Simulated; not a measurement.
**Hypothetical R3c SnTeO3, pressure series**

Take SnTeO3 (space group R3c, No. 161; a hypothetical phase, not in the database extracts checked) as the base.

```cif
data_O6Sn2Te2
_chemical_formula_sum 'Sn2 Te2 O6'
_space_group_name_H-M_alt 'P 1'
_space_group_IT_number 1
_cell_length_a 6.05741
_cell_length_b 6.05741
_cell_length_c 6.05741
_cell_angle_alpha 65.242
_cell_angle_beta 65.242
_cell_angle_gamma 65.242
loop_
_space_group_symop_operation_xyz
  'x, y, z'
loop_
_atom_site_label
_atom_site_type_symbol
_atom_site_fract_x
_atom_site_fract_y
_atom_site_fract_z
_atom_site_occupancy
Sn1 Sn 0.53001 0.53001 0.53001 1
Sn2 Sn 0.03001 0.03001 0.03001 1
Te1 Te 0.81456 0.81456 0.81456 1
Te2 Te 0.31456 0.31456 0.31456 1
O1 O 0.39238 0.15568 0.63446 1
O2 O 0.63446 0.39238 0.15568 1
O3 O 0.15568 0.63446 0.39238 1
O4 O 0.13446 0.65568 0.89238 1
O5 O 0.65568 0.89238 0.13446 1
O6 O 0.89238 0.13446 0.65568 1
```

Cell and atoms are relaxed at each pressure. The structure above is the rhombohedral primitive cell; a and c/a in the table are those of the hexagonal cell.

Method: Kohn–Sham DFT with the PBE functional, run with PAW and 420 eV plane waves, spin-orbit coupling left out.

| change | band gap | smallest direct gap | lattice parameter a | gap character | c/a ratio |
|---|---|---|---|---|---|
| base | 2.45 eV | 2.63 eV | 6.531 Å | indirect, Γ → S₂ | 2.178 |
| pressure 0.3 GPa | 2.41 eV | 2.62 eV | 6.509 Å | indirect, Γ → S₀ | 2.167 |
| pressure 0.7 GPa | 2.38 eV | 2.59 eV | 6.484 Å | indirect, Γ → S₀ | 2.151 |
| pressure 1.5 GPa | 2.32 eV | 2.55 eV | 6.440 Å | indirect, Γ → S₀ | 2.131 |
| pressure 3 GPa | 2.24 eV | 2.47 eV | 6.376 Å | indirect, Γ → S₂ | 2.109 |
| pressure 5 GPa | 2.16 eV | 2.37 eV | 6.309 Å | indirect, Γ → S₀ | 2.092 |
| pressure 7.5 GPa | 2.08 eV | 2.26 eV | 6.242 Å | indirect, Γ → S₂ | 2.078 |
| pressure 10 GPa | 2.01 eV | 2.16 eV | 6.186 Å | indirect, Γ → S₂ | 2.070 |

S₀ and S₂ are equivalent by symmetry, so the switches between these labels are no change of the band edge. With Te present, leaving out spin-orbit coupling can change the band edges. Load acts through the strain it causes; cell and atoms are relaxed under it. Whether these cells are dynamically stable was not tested. Competing high-pressure phases were not computed.
